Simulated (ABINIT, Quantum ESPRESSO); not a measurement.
An ABINIT input for a self-consistent single point of GaSe (P6_3/mmc, 8 atoms in the cell) (DFT, PBE, plane waves, norm-conserving pseudopotentials (PseudoDojo nc-sr-05 PBE standard)):

```
# GaSe, PseudoDojo nc-sr-05 PBE standard
pp_dirpath "./"
pseudos "Ga.upf, Se.upf"
acell 7.1676214479 7.1676214479 31.3975123223
rprim
         1.0000000000    0.0000000045    0.0000000000
        -0.5000000039    0.8660254015    0.0000000000
         0.0000000000    0.0000000000    1.0000000000
natom 8
ntypat 2
znucl 31 34
typat 1 1 1 1 2 2 2 2
xred
         0.3333333333    0.6666666667    0.1761400000
         0.6666666667    0.3333333333    0.8238600000
         0.6666666667    0.3333333333    0.6761400000
         0.3333333333    0.6666666667    0.3238600000
         0.3333333333    0.6666666667    0.6061300000
         0.6666666667    0.3333333333    0.3938700000
         0.6666666667    0.3333333333    0.1061300000
         0.3333333333    0.6666666667    0.8938700000
ecut 43
ixc 11
occopt 1
nband 61
kptopt 1
ngkpt 5 5 1
nshiftk 1
shiftk 0 0 0
nstep 100
tolvrs 1.0e-10
prtwf 0
prtden 0
```

Task: Translate this input to Quantum ESPRESSO.

Result: One input that does it (others would too):

```fortran
&CONTROL
    calculation = 'scf',
    prefix = 'pwscf',
    outdir = './tmp/',
    pseudo_dir = './',
    tprnfor = .true.,
    tstress = .true.,
/
&SYSTEM
    ibrav = 0,
    nat = 8,
    ntyp = 2,
    ecutwfc = 50,
    ecutrho = 250,
    occupations = 'fixed',
    nbnd = 52,
/
&ELECTRONS
    conv_thr = 1e-10,
    mixing_beta = 0.7,
/
ATOMIC_SPECIES
Ga    69.7230  ga_pbe_v1.4.uspp.F.UPF
Se    78.9710  se_pbe_v1.uspp.F.UPF
ATOMIC_POSITIONS {angstrom}
Ga    0.0000000000    2.1898560424    2.9265393267
Ga    1.8964709633    1.0949280212   13.6883086733
Ga    1.8964709633    1.0949280212   11.2339633267
Ga    0.0000000000    2.1898560424    5.3808846733
Se    0.0000000000    2.1898560424   10.0707578182
Se    1.8964709633    1.0949280212    6.5440901818
Se    1.8964709633    1.0949280212    1.7633338182
Se    0.0000000000    2.1898560424   14.8515141818
K_POINTS {automatic}
5 5 1  0 0 0
CELL_PARAMETERS {bohr}
   7.1676214479     0.0000000000     0.0000000000
  -3.5838107240     6.2073422586     0.0000000000
   0.0000000000     0.0000000000    31.3975123223
```

Basis, cutoffs, solver keys and any potentials are the target program's own. This input uses DFT, PBE, plane waves, GBRV 1.5 ultrasoft (PBE) pseudopotentials.

The starting cell comes from a database of computed structures (which also holds hypothetical and non-ambient phases and stackings), without a prior relaxation at this level. Its lattice was rescaled by a random factor within 2.5 % of one.
